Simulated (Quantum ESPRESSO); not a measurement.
# Worked example: self-consistent single point of BeO (P6_3mc, 8 atoms in the cell) in Quantum ESPRESSO

Method of the run: LDA (PZ), GBRV 1.5 ultrasoft (LDA) pseudopotentials (plane waves; Quantum ESPRESSO).

Input as run:

```fortran
&CONTROL
   calculation = 'scf'
   prefix = 'BeO'
   outdir = './work'
   pseudo_dir = './'
   tprnfor = .true.
   tstress = .true.
/
&SYSTEM
   ibrav = 4
   celldm(1) = 5.06874665
   celldm(3) = 3.2737433848
   nat = 8
   ntyp = 2
   ecutwfc = 40
   ecutrho = 200
   occupations = 'smearing'
   smearing = 'cold'
   degauss = 0.0147
/
&ELECTRONS
   conv_thr = 1.0d-10
   mixing_beta = 0.3
/
ATOMIC_SPECIES
Be     9.0122  be_lda_v1.4.uspp.F.UPF
O     15.9990  o_lda_v1.2.uspp.F.UPF
ATOMIC_POSITIONS {angstrom}
Be    0.00000000    0.00000000    0.00000000
Be    0.00000000    0.00000000    4.39052400
Be    1.34113261    0.77430327    6.58736659
Be    0.00000000    1.54860654    2.19684259
O     0.00000000    0.00000000    7.13161594
O     0.00000000    0.00000000    2.74109194
O     1.34113261    0.77430327    4.94627653
O     0.00000000    1.54860654    0.55575253
K_POINTS {automatic}
11 11 3  0 0 0
```

The program printed (abridged):

```
     G-vector sticks info
     --------------------
     sticks:   dense  smooth     PW     G-vecs:    dense   smooth      PW
     Sum         361     283     85                17607    12601    2245

     bravais-lattice index     =            4
     lattice parameter (alat)  =       5.0687  a.u.
     unit-cell volume          =     369.2130 (a.u.)^3
     number of atoms/cell      =            8
     number of atomic types    =            2
     number of electrons       =        40.00
     number of Kohn-Sham states=           24
     kinetic-energy cutoff     =      40.0000  Ry
     charge density cutoff     =     200.0000  Ry
     scf convergence threshold =      1.0E-10
     mixing beta               =       0.3000
     number of iterations used =            8  plain     mixing
     Exchange-correlation= SLA  PZ   NOGX NOGC
                           (   1   1   0   0   0   0   0)

     crystal axes: (cart. coord. in units of alat)
               a(1) = (   1.000000   0.000000   0.000000 )
               a(2) = (  -0.500000   0.866025   0.000000 )
               a(3) = (   0.000000   0.000000   3.273743 )

     reciprocal axes: (cart. coord. in units 2 pi/alat)
               b(1) = (  1.000000  0.577350 -0.000000 )
               b(2) = (  0.000000  1.154701  0.000000 )
               b(3) = (  0.000000 -0.000000  0.305461 )

     ./be_lda_v1.4.uspp.F.UPF
     Pseudo is Ultrasoft, Zval =  4.0
     Using radial grid of  769 points,  6 beta functions with:
     Q(r) pseudized with 10 coefficients,  rinner =    1.000   1.000   1.000
                                                       1.000   1.000

     ./o_lda_v1.2.uspp.F.UPF
     Pseudo is Ultrasoft + core correction, Zval =  6.0
     Using radial grid of  737 points,  5 beta functions with:
     Q(r) pseudized with  8 coefficients,  rinner =    0.900   0.900   0.900
                                                       0.900   0.900

     atomic species   valence    mass     pseudopotential
     Be                4.00     9.01220     Be( 1.00)
     O                 6.00    15.99900     O ( 1.00)

     12 Sym. Ops. (no inversion) found ( 6 have fractional translation)

   Cartesian axes

     site n.     atom                  positions (alat units)
         1        Be     tau(   1) = (   0.0000000   0.0000000   0.0000000  )
         2        Be     tau(   2) = (   0.0000000   0.0000000   1.6368717  )
         3        Be     tau(   3) = (   0.5000000   0.2886751   2.4558968  )
         4        Be     tau(   4) = (   0.0000000   0.5773503   0.8190251  )
         5        O      tau(   5) = (   0.0000000   0.0000000   2.6588034  )
         6        O      tau(   6) = (   0.0000000   0.0000000   1.0219317  )
         7        O      tau(   7) = (   0.5000000   0.2886751   1.8440669  )
         8        O      tau(   8) = (   0.0000000   0.5773503   0.2071952  )

     number of k points=    32  Marzari-Vanderbilt smearing, width (Ry)=  0.0147
                       cart. coord. in units 2pi/alat
        k(    1) = (   0.0000000   0.0000000   0.0000000), wk =   0.0055096
        k(    2) = (   0.0000000   0.0000000   0.1018202), wk =   0.0110193
        k(    3) = (   0.0000000   0.1049728   0.0000000), wk =   0.0330579
   [... 29 lines left out ...]

     Dense  grid:    17607 G-vectors     FFT dimensions: (  24,  24,  80)

     Smooth grid:    12601 G-vectors     FFT dimensions: (  24,  24,  72)

     Initial potential from superposition of free atoms

     starting charge      39.9994, renormalised to      40.0000

     Self-consistent Calculation

     iteration #  1     ecut=    40.00 Ry     beta= 0.30
     Davidson diagonalization with overlap
     ethr =  1.00E-02,  avg # of iterations =  2.0

     total energy              =    -242.13267095 Ry
     estimated scf accuracy    <       1.08450421 Ry

     iteration #  2     ecut=    40.00 Ry     beta= 0.30
     Davidson diagonalization with overlap
     ethr =  2.71E-03,  avg # of iterations =  2.0

     total energy              =    -242.22971549 Ry
     estimated scf accuracy    <       0.10487849 Ry

     iteration #  3     ecut=    40.00 Ry     beta= 0.30
     Davidson diagonalization with overlap
     ethr =  2.62E-04,  avg # of iterations =  2.4

     total energy              =    -242.23711545 Ry
     estimated scf accuracy    <       0.02339199 Ry

   [... 7 blocks of this kind left out ...]

     iteration # 11     ecut=    40.00 Ry     beta= 0.30
     Davidson diagonalization with overlap
     ethr =  7.09E-13,  avg # of iterations =  4.6

     total energy              =    -242.23798880 Ry
     estimated scf accuracy    <          1.3E-10 Ry

     iteration # 12     ecut=    40.00 Ry     beta= 0.30
     Davidson diagonalization with overlap
     ethr =  3.22E-13,  avg # of iterations =  1.7

     End of self-consistent calculation

          k = 0.0000 0.0000 0.0000 (  1569 PWs)   bands (ev):

   -88.5802 -88.5801 -88.5588 -88.5588 -12.4323 -11.6781 -11.6012 -10.5893
    -0.3260   2.5190   2.5950   5.0888   5.0888   5.4847   5.4847   5.5858
     5.5858   5.9775   6.0289   6.0289  13.6560  15.6430  15.9315  17.7723

          k = 0.0000 0.0000 0.1018 (  1570 PWs)   bands (ev):

   -88.5803 -88.5800 -88.5588 -88.5587 -12.3362 -12.0599 -11.1579 -10.7529
     0.0580   1.1008   4.1295   5.1455   5.1455   5.3028   5.3028   5.4383
     5.7794   5.7794   5.9603   5.9603  14.0016  14.8103  16.7325  17.4671

   [... 30 blocks of this kind left out ...]

     the Fermi energy is     9.9661 ev

!    total energy              =    -242.23798880 Ry
     estimated scf accuracy    <          3.0E-11 Ry
     smearing contrib. (-TS)   =       0.00000000 Ry
     internal energy E=F+TS    =    -242.23798880 Ry

     The total energy is F=E-TS. E is the sum of the following terms:
     one-electron contribution =     -88.47311912 Ry
     hartree contribution      =      49.40162655 Ry
     xc contribution           =     -48.87794112 Ry
     ewald contribution        =    -154.28855511 Ry

     convergence has been achieved in  12 iterations

     Forces acting on atoms (cartesian axes, Ry/au):

     atom    1 type  1   force =     0.00000000   -0.00000000    0.00580153
     atom    2 type  1   force =     0.00000000    0.00000000    0.00580153
     atom    3 type  1   force =     0.00000000    0.00000000   -0.00181417
     atom    4 type  1   force =     0.00000000    0.00000000   -0.00181417
     atom    5 type  2   force =     0.00000000    0.00000000    0.00470904
     atom    6 type  2   force =     0.00000000   -0.00000000    0.00470904
     atom    7 type  2   force =     0.00000000    0.00000000   -0.00869640
     atom    8 type  2   force =     0.00000000    0.00000000   -0.00869640

     Total force =     0.016417     Total SCF correction =     0.000001

          total   stress  (Ry/bohr**3)                   (kbar)     P=      -57.64
  -0.00035483   0.00000000   0.00000000          -52.20        0.00        0.00
   0.00000000  -0.00035483   0.00000000            0.00      -52.20        0.00
   0.00000000   0.00000000  -0.00046581            0.00        0.00      -68.52

   JOB DONE.
```

The run converged in 12 iterations.

The starting cell was generated: these elements placed on a structure prototype, without a prior relaxation; it need not be a known phase or ordering of this composition. Its lattice was rescaled by a random factor within 2.5 % of one. With a pressure of about -6 GPa the cell is away from its equilibrium volume at this level.

Cost on one core of a shared machine: roughly 30 s.
